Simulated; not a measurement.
Start from MgO in the rock salt structure (space group Fm-3m, No. 225; a = 4.254 Å). Axes: x, y, z lie along the cube axes.

It is then changed as follows: compressive biaxial strain of 1.33 % in the plane normal to [001], as in epitaxy on a mismatched substrate; the out-of-plane cell vector and the atoms relax.

Levels (PAW, earlier PAW set): PBE (420 eV, no SOC); PBE+SOC (420 eV, noncollinear with spin-orbit coupling).

The geometry is relaxed with PBE.

| Item | Value |
|---|---|
| PBE valence-band top at Γ | 0.00, -0.05, -0.05 eV |
| PBE lowest conduction level above the VBM at special points | Γ 4.59 eV; N 7.81 eV; X 9.03 eV; M 9.26 eV |
| PBE width of the top valence band | 1.81 eV |

Q: How does going to PBE+SOC change the valence-band top at Γ, lowest conduction level above the VBM at special points and width of the top valence band?

A: The valence-band top at Γ (three highest Kramers pairs, from the VBM) becomes 0.00, -0.04, -0.07 eV (PBE: 0.00, -0.05, -0.05 eV); the lowest conduction level above the VBM at special points goes from Γ 4.59 eV; N 7.81 eV; X 9.03 eV; M 9.26 eV to Γ 4.59 eV; N 7.80 eV; X 9.03 eV; M 9.26 eV; the width of the top valence band stays essentially unchanged (1.81 eV against 1.82 eV).

Single points use the geometry relaxed with PBE. The spin-orbit shifts are approximate. The levels and masses belong to the bands next to the band gap. Stability against distortions was not tested. k-point labels follow each cell's own Brillouin zone.
